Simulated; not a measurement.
Consider Hf in the hcp (Mg type) structure (space group P6_3/mmc, No. 194; a = 3.2040 Å, c = 5.0726 Å; relaxed with 0.1 eV smearing). Axes: x lies along a and z along c of the hexagonal cell.

Computed with PBE/PAW, scalar-relativistic without spin-orbit coupling.

Strains are applied to the cell and any free atomic positions relax.

One change was made to it. Results:

The pressure (mean of the normal stresses, compression positive) goes from zero to 0.5 GPa; the energy increases by 0.3 meV/atom.

Problem. Which of these changes matches the shifts?
(A) uniaxial strain ε_xx = −2.00 %
(B) uniaxial strain ε_xx = +3.00 %
(C) uniaxial strain ε_xx = −0.50 %
(D) uniaxial strain ε_xx = +1.50 %

Solution. C, uniaxial strain ε_xx = −0.50 %. For comparison, the energy relative to the base in the other runs: uniaxial strain ε_xx = +3.00 % gives +10 meV/atom; uniaxial strain ε_xx = +1.50 % gives +2.7 meV/atom; uniaxial strain ε_xx = −2.00 % gives +5.1 meV/atom.

No phonon test of stability was made. The final runs are not spin-polarised.
